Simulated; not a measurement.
The reference is Os in the hcp (Mg type) structure (space group P6_3/mmc, No. 194; a = 2.754 Å, c = 4.347 Å; relaxed with 0.1 eV smearing). Axes: x lies along a and z along c of the hexagonal cell.

Level of theory: DFT with PBE, PAW potentials and a 420 eV plane-wave cutoff, scalar-relativistic without spin-orbit coupling.

Before the change:

Shortest interatomic distance: 2.693 Å
Pressure: 0.0 GPa

Modification: a pure shear with ε_xz = ε_zx = 0.0171; the atoms relax in the strained cell.

Task: Estimate the effect on the shortest interatomic distance.

Result: The shortest interatomic distance falls by 0.0368 Å to 2.657 Å.

Task: How does this affect the pressure?

Result: The pressure (mean of the normal stresses, compression positive) goes from zero to 0.5 GPa.

Whether these cells are dynamically stable was not tested. All final runs are without spin polarisation.
